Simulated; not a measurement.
# PBE against PBEsol: TiN, uniaxial stress, 2 GPa tension along x

The parent structure is TiN in the rock salt structure (space group Fm-3m, No. 225; a = 4.248 Å; relaxed with 0.1 eV smearing). Axes: x, y, z lie along the cube axes.

(Cell as relaxed with PBE.)

Levels (PAW): PBE (420 eV, without spin-orbit coupling); PBEsol (420 eV, no SOC).

Each level relaxes its own structure.

```
base                     PBE   PBEsol
-------------------  -------  -------
volume per atom      9.58 Å³  9.29 Å³
lattice parameter a  4.248 Å  4.205 Å
band gap                zero     zero
```

One thing is altered: uniaxial stress, 2 GPa tension along x, with the cell and atoms free to relax against it.

```json
[
 {"quantity": "energy relative to the base (free energy F)", "PBE": "+0.2 meV/atom", "PBEsol": "…"},
 {"quantity": "mean lateral Poisson ratio", "PBE": "0.18", "PBEsol": "…"},
 {"quantity": "volume per atom", "PBE": "9.60 Å³", "PBEsol": "…"},
 {"quantity": "secant Young's modulus along x", "PBE": "520 GPa", "PBEsol": "…"}
]
```

Predict the PBEsol column.


- energy relative to the base (free energy F), PBEsol: +0.2 meV/atom
- mean lateral Poisson ratio, PBEsol: 0.17
- volume per atom, PBEsol: 9.31 Å³
- secant Young's modulus along x, PBEsol: 590 GPa

PBE's volume per atom lies 0.29 Å³ above PBEsol's (3.1 %); PBE's secant Young's modulus along x lies 65.0 GPa below PBEsol's; the two agree on the energy relative to the base. Neither level is exact; PBEsol is the comparison here, not a measurement.

Load acts through the strain it causes; cell and atoms are relaxed under it. Beyond what the load breaks, stability against distortions was not tested. The base started in Pnma and relaxed to Fm-3m at this level. The final runs are not spin-polarised. An odd electron count without spin: TiN.
